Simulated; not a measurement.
A 145-atom cell of N interstitial in TiB2 (P6/mmm), charge 0, off equilibrium (a step of a relaxation). Method: PBE, PAW (plane waves to 420 eV). 4×4×4 Γ-centred k-points, no spin polarisation. The relaxation began from host sites. No random moves were made, so the site's symmetry is held. Other starts of this defect can end lower.

```
145
Lattice="12.128 0.000 0.000 -6.064 10.503 0.000 0.000 0.000 9.673" Properties=species:S:1:pos:R:3 pbc="T T T"
Ti     0.000    -0.142     0.000
B      0.000     1.750     1.614
B      1.573     0.842     1.700
Ti     0.000     0.002     3.213
B      0.000     1.750     4.836
B      1.516     0.875     4.836
Ti     0.000     0.002     6.460
B      0.000     1.750     8.058
B      1.573     0.842     7.973
Ti    -1.639     2.697     0.000
B     -1.529     4.394     1.625
B      0.000     3.567     1.700
Ti    -1.514     2.625     3.213
B     -1.515     4.376     4.836
B      0.000     3.501     4.836
Ti    -1.514     2.625     6.460
B     -1.529     4.394     8.048
B      0.000     3.567     7.973
Ti    -3.038     5.263     0.000
B     -3.032     7.002     1.617
B     -1.519     6.136     1.617
Ti    -3.034     5.254     3.229
B     -3.031     7.003     4.836
B     -1.517     6.128     4.836
Ti    -3.034     5.254     6.443
B     -3.032     7.002     8.056
B     -1.519     6.136     8.056
Ti    -4.541     7.866     0.000
B     -4.539     9.608     1.625
B     -3.026     8.745     1.617
Ti    -4.547     7.874     3.229
B     -4.548     9.629     4.836
B     -3.032     8.751     4.836
Ti    -4.547     7.874     6.443
B     -4.539     9.608     8.048
B     -3.026     8.745     8.056
Ti     3.032     0.000     0.000
B      3.054     1.752     1.625
B      4.558     0.874     1.617
Ti     3.041    -0.005     3.230
B      3.031     1.750     4.836
B      4.550     0.876     4.836
Ti     3.041    -0.005     6.443
B      3.054     1.752     8.048
B      4.558     0.874     8.056
Ti     1.639     2.697     0.000
B      1.529     4.394     1.625
B      3.048     3.510     1.630
Ti     1.514     2.625     3.213
B      1.515     4.376     4.836
B      3.033     3.502     4.836
Ti     1.514     2.625     6.460
B      1.529     4.394     8.048
B      3.048     3.510     8.043
Ti     0.000     5.251     0.000
B      0.000     7.005     1.613
B      1.519     6.136     1.617
Ti     0.000     5.262     3.230
B      0.000     7.005     4.836
B      1.517     6.128     4.836
Ti     0.000     5.262     6.443
B      0.000     7.005     8.059
B      1.519     6.136     8.056
Ti    -1.516     7.877     0.000
B     -1.514     9.627     1.613
B      0.000     8.753     1.611
Ti    -1.516     7.877     3.226
B     -1.514     9.627     4.836
B      0.000     8.753     4.836
Ti    -1.516     7.877     6.446
B     -1.514     9.627     8.059
B      0.000     8.753     8.061
Ti     6.064     0.000     0.000
B      6.064     1.751     1.617
B      7.571     0.874     1.617
Ti     6.064     0.000     3.226
B      6.064     1.750     4.836
B      7.578     0.876     4.836
Ti     6.064     0.000     6.446
B      6.064     1.751     8.056
B      7.571     0.874     8.056
Ti     4.561     2.626     0.000
B      4.554     4.380     1.618
B      6.064     3.502     1.618
Ti     4.551     2.626     3.229
B      4.548     4.376     4.836
B      6.064     3.502     4.836
Ti     4.551     2.626     6.443
B      4.554     4.380     8.055
B      6.064     3.502     8.055
Ti     3.038     5.263     0.000
B      3.032     7.002     1.617
B      4.549     6.126     1.618
Ti     3.034     5.254     3.229
B      3.031     7.003     4.836
B      4.549     6.126     4.836
Ti     3.034     5.254     6.443
B      3.032     7.002     8.056
B      4.549     6.126     8.055
Ti     1.516     7.877     0.000
B      1.514     9.627     1.613
B      3.026     8.745     1.617
Ti     1.516     7.877     3.226
B      1.514     9.627     4.836
B      3.032     8.751     4.836
Ti     1.516     7.877     6.446
B      1.514     9.627     8.059
B      3.026     8.745     8.056
Ti     9.096     0.000     0.000
B      9.074     1.752     1.625
B     10.555     0.842     1.700
Ti     9.087    -0.005     3.230
B      9.097     1.750     4.836
B     10.612     0.875     4.836
Ti     9.087    -0.005     6.443
B      9.074     1.752     8.048
B     10.555     0.842     7.973
Ti     7.567     2.626     0.000
B      7.574     4.380     1.618
B      9.080     3.510     1.630
Ti     7.577     2.626     3.229
B      7.580     4.376     4.836
B      9.095     3.502     4.836
Ti     7.577     2.626     6.443
B      7.574     4.380     8.055
B      9.080     3.510     8.043
Ti     6.064     5.252     0.000
B      6.064     6.995     1.618
B      7.579     6.126     1.618
Ti     6.064     5.252     3.230
B      6.064     7.002     4.836
B      7.579     6.126     4.836
Ti     6.064     5.252     6.443
B      6.064     6.995     8.055
B      7.579     6.126     8.055
Ti     4.541     7.866     0.000
B      4.539     9.608     1.625
B      6.064     8.734     1.630
Ti     4.547     7.874     3.229
B      4.548     9.629     4.836
B      6.064     8.751     4.836
Ti     4.547     7.874     6.443
B      4.539     9.608     8.048
B      6.064     8.734     8.043
N      0.000     1.750     0.000
```

**Question.** Which atoms (counted from 1) feel the largest forces, and how much energy is released by the end of this relaxation?

**Answer.** 
```json
[
 {"atom": "B2", "Fx": "0.00", "Fy": "0.00", "Fz": "-0.75", "size (eV/Å)": "0.75"},
 {"atom": "B8", "Fx": "0.00", "Fy": "0.00", "Fz": "0.75", "size (eV/Å)": "0.75"},
 {"atom": "Ti10", "Fx": "-0.16", "Fy": "0.09", "Fz": "0.00", "size (eV/Å)": "0.19"},
 {"atom": "Ti46", "Fx": "0.16", "Fy": "0.09", "Fz": "0.00", "size (eV/Å)": "0.19"},
 {"atom": "Ti1", "Fx": "0.00", "Fy": "-0.19", "Fz": "0.00", "size (eV/Å)": "0.19"}
]
```
Relaxation lowers the energy by 0.069 eV.
